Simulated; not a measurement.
Response to strain in GaAs

Start from GaAs in the zinc blende structure (space group F-43m, No. 216; a = 5.6667 Å). Axes: x, y, z lie along the cube axes.

Strains are applied to the cell and any free atomic positions relax.

The values are results of an electronic-structure code, r2SCAN, PAW, cutoff 500 eV, no spin-orbit coupling, not measurements.

| uniaxial strain ε_zz (%) | band gap (eV) |
|---|---|
| 0 | 0.96 |
| 0.5 | 0.91 |
| 1 | 0.86 |
| 1.5 | ? |
| 2 | 0.76 |
| 2.5 | 0.71 |
| 3 | 0.66 |

### Question
Fit E_g = E₀ + Dε (ε in %) to the rows shown and predict the withheld row.

### Answer
Least squares on the printed values gives E₀ = 0.96 eV, D = -100 meV per % of strain (largest residual 0.00 eV); this predicts 0.81 eV, and the run gives 0.81 eV, in agreement.

Whether these cells are dynamically stable was not tested.
